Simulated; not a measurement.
**SiO2 (P4₁2₁2, No. 92): smallest direct gap on the k points sampled by level of theory**

No measured gap is used here.

| level (code) | value (eV) | cell (Å³/atom) |
|---|---|---|
| LDA | 5.52 | 14.11 |
| PBE | 5.77 | 14.11 |
| rVV10 | 5.27 | 13.90 |
| r²SCAN | 6.39 | 14.11 |
| G0W0@PBEsol | 9.26 | 14.27 |

Computed values are for a static lattice.  LDA, PBE and r²SCAN share one measured cell, G0W0 is at another, slightly larger measured cell, and rVV10 is at its own relaxed cell, so the differences between these groups also hold an effect of structure. Cutoffs differ between the levels. The program's density-functional and Hartree–Fock values are scalar-relativistic unless marked +SOC, with PAW data made under PBE.

The program is an electronic-structure code.
